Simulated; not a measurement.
OH on the 1x1 (110) surface of bcc Fe, ferromagnetic, one in a 2x2 cell, started at the site 'hollow Fe-Fe-Fe'

Calculation: PBE (plane waves to 420 eV, PAW).

Set-up: 22 atoms, 8.0 Å thick at the start under the adsorbate (thin: gaps and levels are the slab's own); mesh 6x6x1; 0.1 eV smearing; dipole correction on; 8 atoms held, the rest relaxed; no symmetry held; spin-polarised, no spin-orbit, no U, no dispersion correction. At the end it is bonded to 3 Fe. In PBE it is, or lies within 0.03 eV of, the lowest of the starts that converged.

adsorption energy against H2O(g) − ½ H2(g): -0.78 eV
work function of the top face: 2.99 eV
change of the work function: -1.81 eV
change of the step from the bottom to the top vacuum level, against the clean slab: -1.80 eV
energy released by relaxation: 0.20 eV
height of the binding atom over the mean of the host atoms within 0.3 Å of the top one: 1.310 Å
magnetic moment of the cell: 47.51 μB
nearest host atoms of the binding atom: Fe at 1.99 Å, Fe at 1.99 Å, Fe at 2.21 Å
largest move of a host atom: 0.10 Å
caution: the clean host was not checked against rearrangement in a larger or rattled cell
cost: about 100 core-minutes (a rough figure)

A negative adsorption energy means that the adsorbate is more stable on the surface than in its reference.
